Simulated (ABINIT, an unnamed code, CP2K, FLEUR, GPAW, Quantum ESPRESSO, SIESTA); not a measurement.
One structure in several programs: SiRu (P2_13, 8 atoms in the cell)

Self-consistent single point.

```
CELL_PARAMETERS angstrom
      4.79853     0.00000     0.00000
      0.00000     4.79853     0.00000
      0.00000     0.00000     4.79853
ATOMIC_POSITIONS crystal
  Si 0.16242 0.33758 0.66242
  Si 0.33758 0.66242 0.16242
  Si 0.66242 0.16242 0.33758
  Si 0.83758 0.83758 0.83758
  Ru 0.87059 0.62941 0.37059
  Ru 0.62941 0.37059 0.87059
  Ru 0.37059 0.87059 0.62941
  Ru 0.12941 0.12941 0.12941
```

All programs got the same cell, k-point mesh and kind of occupations (in the unnamed code's words: kpoints.mp_grid.grid = 6 6 6; scf.occupations.method = fermi_dirac; scf.occupations.width = 0.02 eV); potentials, basis and cutoffs are each program's usual ones.

```json
[
 {"code": "ABINIT", "model": "PBE, norm-conserving pseudopotentials (PseudoDojo nc-sr-05 PBE standard)", "pressure (GPa)": "-8.61", "largest force (eV/Å)": "0.241", "gap on the mesh (eV)": "0.253", "k-points": "24", "cutoff": "1143 eV"},
 {"code": "CP2K", "model": "PBE, GPW, DZVP-MOLOPT-SR-GTH basis, GTH-PBE potentials (GTH_POTENTIALS)", "pressure (GPa)": "-8.00", "largest force (eV/Å)": "0.261", "gap on the mesh (eV)": "0.261", "k-points": "112", "cutoff": "grid 500 Ry"},
 {"code": "GPAW", "model": "PBE, GPAW PAW datasets PBE (gpaw-data 1.0.1)", "pressure (GPa)": "-8.03", "largest force (eV/Å)": "0.183", "gap on the mesh (eV)": "0.243", "k-points": "24", "cutoff": "550 eV"},
 {"code": "FLEUR", "model": "PBE, all-electron FLAPW (FLEUR), scalar-relativistic valence", "pressure (GPa)": "–", "largest force (eV/Å)": "–", "gap on the mesh (eV)": "0.253", "k-points": "24", "cutoff": "Kmax 3.9 1/bohr"},
 {"code": "unnamed code", "model": "PBE, default PAW files", "pressure (GPa)": "-8.82", "largest force (eV/Å)": "0.255", "gap on the mesh (eV)": "0.255", "k-points": "24", "cutoff": "default"},
 {"code": "Quantum ESPRESSO", "model": "PBE, GBRV 1.5 ultrasoft (PBE) pseudopotentials", "pressure (GPa)": "-9.01", "largest force (eV/Å)": "0.260", "gap on the mesh (eV)": "0.254", "k-points": "24", "cutoff": "40 Ry"},
 {"code": "SIESTA", "model": "GGA PBE, numerical atomic orbitals DZP, PseudoDojo PBE standard norm-conserving potentials (rewritten from UPF to PSML)", "pressure (GPa)": "-7.53", "largest force (eV/Å)": "0.114", "gap on the mesh (eV)": "0.234", "k-points": "132", "cutoff": "grid 400 Ry"}
]
```

Size of the force on each atom (eV/Å): Sizes of forces hide their directions.

| code | Si1 | Si2 | Si3 | Si4 | Ru5 | Ru6 | Ru7 | Ru8 |
|---|---|---|---|---|---|---|---|---|
| ABINIT | 0.115 | 0.115 | 0.115 | 0.115 | 0.241 | 0.241 | 0.241 | 0.241 |
| CP2K | 0.174 | 0.174 | 0.174 | 0.174 | 0.261 | 0.261 | 0.261 | 0.261 |
| GPAW | 0.118 | 0.118 | 0.118 | 0.118 | 0.183 | 0.183 | 0.183 | 0.183 |
| unnamed code | 0.126 | 0.126 | 0.126 | 0.126 | 0.255 | 0.255 | 0.255 | 0.255 |
| Quantum ESPRESSO | 0.130 | 0.130 | 0.130 | 0.130 | 0.260 | 0.260 | 0.260 | 0.260 |
| SIESTA | 0.114 | 0.114 | 0.114 | 0.114 | 0.090 | 0.090 | 0.090 | 0.090 |

A dash marks a value that a program does not give, or that is left out as unsure.

Gaps are read on the mesh.

The spread over the programs that give each value: pressure within 1.48 GPa; largest force within 0.147 eV/Å; gap on the mesh within 0.027 eV.

The starting cell comes from a database of computed structures (which also holds hypothetical and non-ambient phases and stackings), without a prior relaxation at this level. Its lattice was rescaled by a random factor within 2.5 % of one. On the unnamed code's run: Spin polarisation is off. In the base run, with a pressure of about -9 GPa the cell is away from its equilibrium volume at this level.

Task: Why do the programs differ, and what cannot be compared?

Result: Differences of this kind can come from the potentials, where these differ, and from what each basis and cutoff leave unconverged. The valence holds different numbers of electrons (ABINIT 80, CP2K 80, GPAW 80, FLEUR 72, the unnamed code 80, Quantum ESPRESSO 80, SIESTA 80). The zero of total energies and Fermi levels follows the potentials and each program's conventions, so they are not compared here. CP2K and SIESTA use small atom-centred bases, whose incompleteness enters pressures, forces and empty levels differently from a plane-wave cutoff. FLEUR treats all electrons, but the usual bases taken here (sphere radii, linearisation, local orbitals, empty states) were not tested for convergence, so the values are no reference for the others. The unnamed code's pressure is given at a fixed set of plane waves, as the other plane-wave codes print theirs; with its correction for the finite basis it is -8.77 GPa. The programs reduce the same mesh by symmetry to different extents, which changes the work and not the result. In the pressure, SIESTA (by 1.19) lies more than 1 GPa from the median of the plane-wave programs. In the force vectors, SIESTA (by 0.158) lies more than 0.08 eV/Å from the median of the plane-wave programs.

Keys are those of the unnamed code.
